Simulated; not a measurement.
zinc blende InP, (111) cell, strained to InAs (held in plane at the lattice of InAs): strain +3.81 and +3.81 % in plane, -1.99 % along the normal after relaxing.

```yaml
crystal:
  lattice:
    - [4.37499, 0.00000, 0.00000]
    - [-2.18749, 3.78885, 0.00000]
    - [0.00000, 0.00000, 10.11731]
  atoms:
    - { symbol: In, position: [0.00000, 0.00000, 0.99717] }
    - { symbol: P, position: [0.00000, 0.00000, 0.25283] }
    - { symbol: In, position: [0.33333, 0.66667, 0.33050] }
    - { symbol: P, position: [0.33333, 0.66667, 0.58617] }
    - { symbol: In, position: [0.66667, 0.33333, 0.66383] }
    - { symbol: P, position: [0.66667, 0.33333, 0.91950] }
```

Levels used, each named beside its values: PBE (plane waves to 420 eV, PAW); r2SCAN (plane waves to 500 eV, PAW); HSE06 (plane waves to 420 eV, PAW). Geometries and values that name no level are of the first. No spin–orbit coupling; PBE gaps are too small against experiment. Its k-point mesh 9×9×3, Fermi–Dirac width 0.01 eV. HSE06 ran on meshes of its own (6×6×2); its edges and gaps are taken over the mesh and over extra points off it, mostly where PBE has its edges.

All levels ran on one geometry.

| level | mesh | gap (eV) | valence edge over the mean potential (eV) | conduction edge (eV) |
|---|---|---|---|---|
| PBE | 9×9×3 | 0.12 | 2.87 | 2.99 |
| r2SCAN | 9×9×3 | 0.38 | 2.71 | 3.09 |
| HSE06 | 6×6×2 | ___ | ___ | ___ |

**Question.** Complete the blanks.

**Answer.** 
- HSE06, gap (eV): 0.66
- HSE06, valence edge over the mean potential (eV): 2.49
- HSE06, conduction edge (eV): 3.14
